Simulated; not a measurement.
# TiO₂ in the rutile structure (space group P4_2/mnm, No. 136)

```xyz
6
Lattice="4.5973 0.0000 0.0000 0.0000 4.5973 0.0000 0.0000 0.0000 2.9543" Properties=species:S:1:pos:R:3 pbc="T T T"
Ti     0.0000     0.0000     0.0000
Ti     2.2987     2.2987     1.4771
O      1.4004     1.4004     0.0000
O      3.6991     0.8983     1.4771
O      0.8983     3.6991     1.4771
O      3.1969     3.1969     0.0000
```

Level of theory: r2SCAN, no SOC, earlier PAW set. Settings: 7×7×11 k-points, 0.05 eV Fermi–Dirac smearing.

| Quantity | Value |
|---|---|
| Volume per atom | 10.41 Å³ |
| Density | 4.25 g/cm³ |
| Band gap | 2.22 eV, direct at Γ |
| Electron mass (principal values) | 0.58, 1.2, 1.2 mₑ |
| Total energy | -1215.429 eV/atom (σ→0; compares only within this code and set-up) |

Effective masses come from finite differences of ±0.01 Å⁻¹. No phonon test of stability was made. All final runs are without spin polarisation.
